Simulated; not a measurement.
AlN (wurtzite), prismatic {10-10} plane, cut in the gap of 1.81 Å between AlN and AlN layers, slip along 1/3<11-20>. One fault in a tilted cell, atoms relaxed along the normal alone, height held. The relaxation kept the symmetry of its start, so a lower minimum of less symmetry isn't excluded. Γ-centred 8×5×2 mesh, Fermi-Dirac smearing of 0.05 eV. On the geometry relaxed with PBE (plane waves, PAW), PBE's highest fault energy of the shifts 1/6, 1/3, 1/2 and 2/3 is 2.56 J/m². No spin-orbit coupling.

### Question
What does r2SCAN give on the same geometry, and which way does PBE differ? What does the single point cost against one with a GGA (PBEsol)?

### Answer
2.82 J/m²: PBE lies below it by 9 %. The others differ from it by -7 % (LDA), -11 % (PBEsol). A single point costs roughly 2 times PBEsol's. r2SCAN is a yardstick, not the exact value, and runs at PBE's lattice, where the bulk stands at -8.1 GPa in LDA, -3.4 GPa in PBEsol, -4.6 GPa in r2SCAN.
